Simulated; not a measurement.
We consider 1T (CdI2-type) MgBr2, described by r²SCAN+rVV10 (plane waves, PAW).

Settings: plane-wave cutoff 500 eV, 12×12×6 k mesh (along the axes of the cell as run), gaussian smearing 0.02 eV, scalar-relativistic PAW data made under PBE.

Cell (relaxed at this level):

```xyz
3
Lattice="1.9140 -3.3152 0.0000 1.9140 3.3152 0.0000 0.0000 0.0000 6.2588" Properties=species:S:1:pos:R:3 pbc="T T T"
Mg     0.0000     0.0000     0.0000
Br     1.9140     1.1051     1.4992
Br     1.9140    -1.1051     4.7596
```

**Question.** Predict the band gap.

**Answer.** 
- band gap = 5.12 eV (on the SCF k mesh)

Spin–orbit coupling is not included.

Static lattice: no zero-point or thermal effects.

The result took very roughly 50 core-seconds.

The program is a first-principles code.
